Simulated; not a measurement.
# IrO2 under a change: strain tensor (xx, yy, zz, yz, xz, xy) = (+2.82, +0.27, +0.83, −0.66, −0.12, +0.48) %

The parent structure is IrO$_{2}$ in the rutile structure (space group P4_2/mnm, No. 136; a = 4.488 Å, c = 3.161 Å). Axes: x, y, z lie along a, b, c of the conventional cell.

Perturbation: the symmetric strain tensor [0.0282 0.0048 -0.0011; 0.0048 0.0027 -0.0066; -0.0011 -0.0066 0.0083], atoms relaxed at fixed cell.

Calculations: r2SCAN/PAW, no spin-orbit coupling. k-mesh 11×11×15 (Γ-centred); smearing 0.05 eV (Fermi–Dirac).

The volume per atom increases by 0.42 Å³ (10.61 Å³ → 11.03 Å³) and the space group changes from P4_2/mnm (No. 136) to P-1 (No. 2). The shortest interatomic distance grows by 0.021 Å to 1.979 Å and the energy increases by 16 meV/atom. The pressure (mean of the normal stresses, compression positive) goes from zero to -10.5 GPa and the band gap is still zero. The largest internal atomic displacement is 0.014 Å and the stress (xx, yy, zz, yz, xz, xy; compression positive) comes out as (-11.2, -9.3, -10.9, 1.5, 0.3, -1.8) GPa (rough).

Cost of the whole job for the changed cell (relaxation, final SCF and bands): very roughly 9 core-minutes.

Without a gap, meshes like the base's 11×11×15 leave anisotropic stresses uncertain by several tenths of a GPa, and small strain energies with them. Stability against distortions was not tested. No Hubbard U is applied, and correlation can decide whether such a compound is a metal. The final runs are not spin-polarised.
